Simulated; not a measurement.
rock-salt NbC (1 1 0) on monoclinic HfO2 (0 1 0) (film strained to the substrate, faces as cut)

A periodic stack without vacuum, rock-salt NbC (1 1 0) on monoclinic HfO2 (0 1 0) (film strained to the substrate, faces as cut): substrate slab Hf24O44, film C24Nb24, surface cells [[0, -1], [2, -1]] and [[1, 1], [0, 4]], film strained by -2.6 and -1.7 %, faces O/O and CNb/CNb as cut (like faces can put a slab off its formula).

The start was prepared with a machine-learned potential, and the result is one local minimum, with the in-plane cell held and forces under 0.04 eV/Å; the film can end far from its bulk form.

All values below come from PBE (plane waves to 420 eV, PAW). Spin–orbit coupling is left out; the runs are not spin-polarised; PBE gaps are too small against experiment. Its k-point mesh 6×3×1, Fermi–Dirac width 0.05 eV.

- interface area = 54.5 Å²
- period = 25.52 Å
- gaps between the outermost planes at the two interfaces = 1.24 and 1.11 Å
- Hf–Nb contacts across the interfaces within 1.22 times the sum of covalent radii = 29, mean 3.37 Å
- C–Hf contacts across the interfaces within 1.22 times the sum of covalent radii = 11, mean 2.37 Å
- Nb–O contacts across the interfaces within 1.22 times the sum of covalent radii = 8, mean 2.21 Å

```xyz
116
Lattice="5.3524 -0.0001 -0.0279 7.0843 10.1754 -0.1917 3.1336 0.4632 25.4987" Properties=species:S:1:pos:R:3 pbc="T T T"
Hf     4.4482     4.0463     1.2706
Hf    10.3998     9.1578     1.8295
Hf     2.0618     1.6682     0.9962
Hf     7.8343     7.0185     1.4308
Hf     4.3600     1.9332     4.2908
Hf     5.2543     6.8227     4.2263
Hf     7.0375     4.0958     3.5760
Hf     7.8045     9.2938     3.8774
O      5.3337     5.2421     2.8542
O     11.4049    10.2750     3.2174
O      0.8180     0.9075     4.9790
O      7.0560     5.8845     4.7263
O      3.9273     0.3835     0.7079
O      4.1005     7.8672     0.4896
O      8.0620     5.1407     2.0008
O      8.7387    10.2313     2.2288
O      5.9422     2.8078     2.2671
O      6.4837     7.8753     2.6413
O      3.2356     2.7208     2.6511
O      9.1087     7.7435     2.9544
Hf     4.3338     4.1974     6.8628
Hf    10.5351     9.3084     6.7557
Hf     1.7275     1.9909     6.4553
Hf     7.9215     6.9739     6.3666
Hf     4.2647     1.9501     9.5390
Hf    10.6914     7.0639     9.3689
Hf     6.9556     4.2263     9.0661
Hf     7.9188     9.3647     8.9033
O      5.2693     5.3524     8.2464
O     11.4652    10.3568     8.2519
O      6.1030     0.9715    10.1403
O      7.0843     6.0304    10.0155
O      3.5107     0.9161     5.8481
O      4.3127     5.9033     5.6912
O      7.9194     5.2368     7.4358
O      8.8137    10.4169     7.4042
O      5.6298     3.3685     5.2025
O      6.4402     8.3112     5.2944
O      5.7434     2.8379     7.7966
O      6.6795     7.9477     7.8148
O      3.0792     2.8465     8.0121
O      9.3284     7.9090     7.8879
O      2.9296     3.3009     5.2099
O      9.1130     8.4492     5.3259
Hf     4.2815     4.2858    11.9675
Hf    10.8267     9.3551    12.0215
Hf     6.9464     1.6286    11.8494
Hf     8.1095     7.2259    11.5795
Hf     3.0766     1.7956    15.0450
Hf    11.3594     6.9233    14.8966
Hf     6.9447     4.3263    13.8113
Hf     8.0770     9.4742    14.2632
O      5.3059     5.4613    13.5339
O     12.6016    10.3902    12.5288
O     11.7609    10.7335    15.0547
O      7.7966     5.7406    15.1516
O     10.4794    11.0219    10.8602
O      9.7617     6.0869    10.8896
O      7.9743     5.4339    12.5139
O      9.5830    10.6593    13.2842
O      5.3549     3.5275    10.3234
O     11.9725     8.4388    10.5177
O      5.7744     3.0126    12.7936
O      6.7479     8.0321    13.2725
O      3.0646     2.9717    13.2920
O      9.3369     8.1835    13.0430
O      8.1153     3.2760    10.5883
O      9.3042     8.5656    10.3855
C     10.7287     5.6527    16.6072
C     12.5554     8.2393    16.3441
C      7.2786     0.5401    16.4689
C      9.0924     3.1342    16.6139
C      6.3633     3.1401    18.2943
C      8.1200     5.6972    18.2271
C      9.8790     8.2287    18.1469
C      4.6136     0.6087    18.2938
C      9.0300     3.1563    19.8812
C     10.8101     5.7181    19.8181
C     12.5903     8.2759    19.7733
C      7.2755     0.6281    19.9245
C      4.6082     0.6573    21.5297
C      6.3702     3.1964    21.4596
C      8.1420     5.7377    21.4124
C      9.9149     8.2846    21.3458
C      7.2865     0.6928    23.0988
C      9.0560     3.2453    23.1067
C     10.8273     5.7388    22.9969
C     12.6210     8.3170    22.9076
C      9.9900     8.2859    24.7247
C      4.5656     0.7456    24.7841
C      6.3615     3.3243    24.9620
C      8.1860     5.7450    24.8340
Nb     9.9235     4.4059    18.1818
Nb    11.6624     6.9880    18.1649
Nb     6.3968    -0.6728    18.2217
Nb     8.1404     1.8467    18.2633
Nb     7.2482     4.4060    16.7991
Nb     8.8963     6.8979    16.6855
Nb     3.7175    -0.6853    16.8488
Nb     5.5051     1.8386    16.8076
Nb     8.1791     1.9339    21.5313
Nb     9.9278     4.4822    21.4581
Nb    11.6949     6.9886    21.3915
Nb    13.4912     9.5714    21.3434
Nb     5.4796     1.8976    19.8713
Nb     7.2540     4.4312    19.8279
Nb     9.0169     6.9988    19.7462
Nb    10.7991     9.5347    19.7052
Nb    13.5222     9.5795    24.4008
Nb     8.0692     1.9434    24.6124
Nb     9.9201     4.5420    24.4999
Nb    11.8273     7.0625    24.3406
Nb    10.8182     9.6217    23.0285
Nb     5.4867     1.9706    23.1538
Nb     7.2334     4.4731    23.1171
Nb     9.0849     7.0171    23.0370
```
